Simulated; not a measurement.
Input for WC-type MoN (1 0 0) on Si0.5Ge0.5, ordered in pairs of (001) planes (0 0 1) (film strained to the substrate, started from cuts of the bulks and a machine-learned relaxation):

Input:
```yaml
crystal:
  lattice:
    - [3.957836, 0.0, 0.054881533]
    - [0.0, 3.963281, -0.007492928]
    - [-0.30677055, 1.273518577, 24.857388984]
  atoms:
    - { symbol: Ge, position: [0.079995207, 0.884865642, 0.043253701] }
    - { symbol: Ge, position: [0.576965838, 0.932805413, 0.100200695] }
    - { symbol: Ge, position: [0.061770673, 0.888605107, 0.266215848] }
    - { symbol: Ge, position: [0.560135517, 0.868598211, 0.326192466] }
    - { symbol: Ge, position: [0.023691359, 0.801821186, 0.493661264] }
    - { symbol: Ge, position: [0.522287307, 0.840424516, 0.551138779] }
    - { symbol: Si, position: [0.571577793, 0.417542151, 0.156517476] }
    - { symbol: Si, position: [0.070290734, 0.405180132, 0.209373681] }
    - { symbol: Si, position: [0.546874957, 0.349632116, 0.383343457] }
    - { symbol: Si, position: [0.044772863, 0.320249641, 0.436566853] }
    - { symbol: Mo, position: [0.644732491, 0.056483397, 0.649064654] }
    - { symbol: Mo, position: [0.137027097, 0.569940838, 0.649784665] }
    - { symbol: N, position: [0.640107211, 0.566445202, 0.616928468] }
    - { symbol: N, position: [0.142576521, 0.077405732, 0.619392538] }
    - { symbol: Mo, position: [0.889908002, 0.278989267, 0.752176721] }
    - { symbol: Mo, position: [0.390101301, 0.778611512, 0.751885215] }
    - { symbol: N, position: [0.890299683, 0.789282848, 0.718240698] }
    - { symbol: N, position: [0.39000544, 0.29027409, 0.718009774] }
    - { symbol: Mo, position: [0.138151047, 0.491645833, 0.856622109] }
    - { symbol: Mo, position: [0.633917786, 0.994984997, 0.857062022] }
    - { symbol: N, position: [0.135556329, 1.00416175, 0.82140524] }
    - { symbol: N, position: [0.638938558, 0.506051352, 0.821358413] }
    - { symbol: Mo, position: [0.382808178, 0.702187926, 0.957455218] }
    - { symbol: Mo, position: [0.883348149, 0.222432237, 0.957665679] }
    - { symbol: N, position: [0.384278532, 0.21501123, 0.926647956] }
    - { symbol: N, position: [0.884006904, 0.727701627, 0.925420519] }
basis:
  ecutwfc: 420
  ecutrho_ratio: 4
  xc_grid: 2
kpoints:
  mp_grid: { grid: [8, 8, 1] }
hamiltonian:
  xc: pbe
  dispersion: none
  pseudopotentials: { kind: paw }
scf:
  n_extra_bands: 36
  occupations: { method: fermi_dirac, width: 0.05 }
output:
  forces: true
  stress: true
  eigenstates:
    kpoints:
      - [0, 0, 0]
      - [0.5, 0, 0]
      - [0, 0.5, 0]
      - [0.5, 0.5, 0]
    e_range: [-3.5, 3.5]
    localisation: true
relax:
  f_tol: 0.04
  max_steps: 70
  cell: { fix: [a, b, gamma], stress_tol: 0.3 }
```

Method: PBE (plane waves to 420 eV, PAW). Spin–orbit coupling is left out; the runs are not spin-polarised. Its k-point mesh 8×8×1, Fermi–Dirac width 0.05 eV.

**Question.** Write the closing report of this run, without the band table and long remarks, to eight decimals at most.

**Answer.** 
```
SCF converged after 6 iterations
Free energy (F): -71035.789351 eV
Harris-Foulkes:  -71035.789351 eV  (|F-HF|=3.10e-9)
Internal energy: -71035.721536 eV  (E = F + TS)
E sigma→0 (E₀):  -71035.755444 eV
Entropy (-TS):   -0.067815 eV (-2.608 meV/atom)
Fermi energy:    13.008646 eV
--- Per-component energies (eV) ---
  E_band       = -1775.724666
  E_kinetic    = 5418.392815
  E_local      = -91081.999559  (includes V_loc(G=0)·N_el)
  E_nonlocal   = 4116.252076
  E_hartree    = 42990.230220
  E_xc         = -2627.043343
  E_vxc        = -3024.495120  (∫ρ·V_xc dr)
  E_paw        = -40793.895982  (= ΣΔE_a)
  E_vpaw       = -3184.358488  (= ΣTr[D̂ρ^β])
  E_aug_tail   = 0.002970  (compensation charges beyond the density's cutoff)
  E_ewald      = 10942.339268
  E_smearing   = -0.067815  (= −TS)
  E_closure    = 0.000000  (closes the sum)
  Σ components = -71035.789351   (vs F -71035.789351, Δ=0.00e0)
--- Forces (eV/Å), atoms counted from 1 ---
  atom   1  Ge     0.00478846     0.00689469     0.00377982
  atom   2  Ge    -0.00187821    -0.00510028     0.00385608
  atom   3  Ge    -0.00033931    -0.00059086     0.00054863
  atom   4  Ge    -0.00132722     0.00148546    -0.00017697
  atom   5  Ge    -0.00256767    -0.00388069    -0.00142685
  atom   6  Ge    -0.00103016     0.00793204     0.01257244
  atom   7  Si     0.00259513     0.00240859    -0.00416074
  atom   8  Si    -0.00454785    -0.00246997     0.00046664
  atom   9  Si     0.00256478    -0.00407136     0.00377330
  atom  10  Si    -0.00688950     0.00195869    -0.00805118
  atom  11  Mo    -0.01165162    -0.00183532    -0.02448869
  atom  12  Mo     0.01367560     0.00355123    -0.01558712
  atom  13  N      0.00465959     0.00168102     0.01386545
  atom  14  N     -0.00294254     0.00217251    -0.00746610
  atom  15  Mo    -0.00334249    -0.00166047    -0.00099681
  atom  16  Mo     0.01466436     0.00338769     0.00490352
  atom  17  N     -0.01063835    -0.00293318     0.01916818
  atom  18  N      0.00537519    -0.00370894     0.00852483
  atom  19  Mo    -0.00231880     0.00251907    -0.00708120
  atom  20  Mo     0.00879844     0.00284524    -0.00311829
  atom  21  N     -0.00079443    -0.00138421     0.00232267
  atom  22  N     -0.00273159    -0.00225758    -0.00117586
  atom  23  Mo     0.00468960    -0.02308771    -0.00049785
  atom  24  Mo    -0.00762872     0.01582657     0.00536954
  atom  25  N      0.00011845    -0.01125386    -0.00490722
  atom  26  N     -0.00130503     0.01157034     0.00001748
  max |Σ_I F_I| component: 3.37e-5 eV/Å
--- Stress (GPa, compression-positive) ---
        5.446613       0.773024      -0.072000
        0.773024       4.230658      -0.119609
       -0.072000      -0.119609       0.011466
  P = ⅓ Tr σ = 3.2296 GPa (32.296 kbar)
--- Relaxed structure (9 steps of the walk, 8 accepted, 1 SCFs on fresh bases) ---
  F+E_penalty+E_count = -71035.78935102 eV   max|allowed force component| = 2.449e-2 eV/Å   (the final SCF, on the basis selected at the relaxed cell)
  cell:  # Å, volume = 387.7191 Å³
    - [3.95813588, -0.00071572, -0.02525198]
    - [0.00020884, 3.96278256, -0.06329885]
    - [-0.80825112, 0.92305162, 24.70914949]
  atoms:
    - { symbol: Ge, position: [-0.03491657, 0.79407216, 0.03499145] }
    - { symbol: Ge, position: [0.48151856, 0.78817552, 0.09949716] }
    - { symbol: Ge, position: [0.02512784, 0.76649776, 0.26661482] }
    - { symbol: Ge, position: [0.53983367, 0.76076839, 0.32630663] }
    - { symbol: Ge, position: [0.08206449, 0.72460589, 0.49408729] }
    - { symbol: Ge, position: [0.59534884, 0.86318757, 0.54850303] }
    - { symbol: Si, position: [0.49773413, 0.28064083, 0.15623687] }
    - { symbol: Si, position: [0.01105412, 0.27375828, 0.21010337] }
    - { symbol: Si, position: [0.55378899, 0.25358156, 0.38284624] }
    - { symbol: Si, position: [0.06713296, 0.23303919, 0.43675180] }
    - { symbol: Mo, position: [0.61817186, 0.09752216, 0.65097108] }
    - { symbol: Mo, position: [0.11944733, 0.59467894, 0.65374786] }
    - { symbol: N, position: [0.61176899, 0.59907503, 0.61838385] }
    - { symbol: N, position: [0.11110731, 0.09652299, 0.62319928] }
    - { symbol: Mo, position: [0.89285776, 0.33001008, 0.75293315] }
    - { symbol: Mo, position: [0.39522744, 0.83381099, 0.75334832] }
    - { symbol: N, position: [0.88590288, 0.83582539, 0.72003272] }
    - { symbol: N, position: [0.38569404, 0.33791581, 0.72044012] }
    - { symbol: Mo, position: [0.17180780, 0.56782367, 0.85614281] }
    - { symbol: Mo, position: [0.66888922, 1.07160228, 0.85657806] }
    - { symbol: N, position: [0.16089335, 1.07464924, 0.82123453] }
    - { symbol: N, position: [0.66214583, 0.57382166, 0.82122049] }
    - { symbol: Mo, position: [0.44383651, 0.80554365, 0.95503487] }
    - { symbol: Mo, position: [0.94489802, 0.30479361, 0.95774309] }
    - { symbol: N, position: [0.43704217, 0.30948504, 0.92604362] }
    - { symbol: N, position: [0.93574794, 0.80992627, 0.92259161] }
```

Cost: about 50 core-minutes (a rough figure).
